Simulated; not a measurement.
Starting structure for a constructed model of the (111) surface of fcc Pt, p(2x2) layer of Se, one a cell, on the site that continues the host's stacking (bottom of the slab: a bare face, its two planes held).

```yaml
crystal:
  lattice:
    - [5.61443, 0.00000, 0.00000]
    - [-2.80721, 4.86224, 0.00000]
    - [0.00000, 0.00000, 30.00000]
  atoms:
    - { symbol: Pt, position: [0.16667, 0.83333, 0.27342] }
    - { symbol: Pt, position: [0.16667, 0.33333, 0.27342] }
    - { symbol: Pt, position: [0.66667, 0.83333, 0.27342] }
    - { symbol: Pt, position: [0.66667, 0.33333, 0.27342] }
    - { symbol: Pt, position: [0.33333, 0.66667, 0.34982] }
    - { symbol: Pt, position: [0.33333, 0.16667, 0.34982] }
    - { symbol: Pt, position: [0.83333, 0.66667, 0.34982] }
    - { symbol: Pt, position: [0.83333, 0.16667, 0.34982] }
    - { symbol: Pt, position: [0.50000, 0.50000, 0.42623] }
    - { symbol: Pt, position: [0.50000, 0.00000, 0.42623] }
    - { symbol: Pt, position: [0.00000, 0.50000, 0.42623] }
    - { symbol: Pt, position: [0.00000, 0.00000, 0.42623] }
    - { symbol: Pt, position: [0.66667, 0.33333, 0.50263] }
    - { symbol: Pt, position: [0.66667, 0.83333, 0.50263] }
    - { symbol: Pt, position: [0.16667, 0.33333, 0.50263] }
    - { symbol: Pt, position: [0.16667, 0.83333, 0.50263] }
    - { symbol: Pt, position: [0.83333, 0.16667, 0.57903] }
    - { symbol: Pt, position: [0.83333, 0.66667, 0.57903] }
    - { symbol: Pt, position: [0.33333, 0.16667, 0.57903] }
    - { symbol: Pt, position: [0.33333, 0.66667, 0.57903] }
    - { symbol: Pt, position: [0.00000, 0.00000, 0.65543] }
    - { symbol: Pt, position: [0.00000, 0.50000, 0.65543] }
    - { symbol: Pt, position: [0.50000, 0.00000, 0.65543] }
    - { symbol: Pt, position: [0.50000, 0.50000, 0.65543] }
    - { symbol: Se, position: [0.16667, 0.83333, 0.72658] }
```

These are PBE (plane waves to 420 eV, PAW) values and carry that method's errors.

Slab: 25 atoms, 13.6 Å thick at the start; k 8x8x1, smearing 0.1 eV, dipole-corrected; 8 atoms held, the rest relaxed; symmetry of the start imposed; no spin, no spin-orbit, no U. Held atoms (counted from 1): 1, 2, 3, 4, 5, 6, 7, 8.

Q: Which atoms move most when this structure relaxes, how far, and what energy is gained?

A: the energy falls by 0.74 eV. It is one candidate, not shown to be the stable structure of the face. Moves over a fifth of the largest (Å, atoms counted from 1):

| atom | Δx | Δy | Δz |
|---|---|---|---|
| Se25 | 0.00 | 0.00 | -0.35 |
| Pt21 | -0.05 | 0.03 | 0.06 |
| Pt22 | 0.00 | -0.06 | 0.06 |
| Pt23 | 0.05 | 0.03 | 0.06 |

Path of the relaxation:

```tsv
step	E − E_final (eV)	largest force component (eV/Å)
1	0.736	2.842
2	0.130	1.388
3	0.024	0.568
4	0.001	0.054
5	0.000	0.009
```
